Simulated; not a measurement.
# A computed series for In2Co3S2: pressure series

Take In2Co3S2 (space group R-3m, No. 166; a = 5.2371 Å, c = 13.3848 Å (hexagonal axes); non-magnetic) as the base.

Cell and atoms are relaxed at each pressure.

Calculations: unnamed code, PBEsol, PAW, cutoff 420 eV, spin-orbit coupling left out.

Notes on the quantities. enthalpy: H = E + PV relative to the base's energy.

```csv
change,enthalpy,lattice parameter a
base,–,5.237 Å
pressure −2 GPa,-0.19 eV/atom,5.266 Å
pressure −1 GPa,-0.09 eV/atom,5.251 Å
pressure 0.3 GPa,+0.03 eV/atom,5.233 Å
pressure 0.7 GPa,+0.07 eV/atom,5.228 Å
pressure 1.5 GPa,+0.14 eV/atom,[?]
pressure 3 GPa,+0.28 eV/atom,[?]
pressure 5 GPa,+0.46 eV/atom,[?]
pressure 7.5 GPa,+0.69 eV/atom,5.147 Å
pressure 10 GPa,+0.91 eV/atom,5.122 Å
```

**Question.** Complete the table.

**Answer.** 
- pressure 1.5 GPa, lattice parameter a: 5.217 Å
- pressure 3 GPa, lattice parameter a: 5.198 Å
- pressure 5 GPa, lattice parameter a: 5.174 Å

Load acts through the strain it causes; cell and atoms are relaxed under it. Whether these cells are dynamically stable was not tested. No other phases were tried under pressure. Starting moments died away, wholly or in part, for the base; another magnetic solution may exist. All final runs are without spin polarisation. An odd electron count without spin: In2Co3S2.
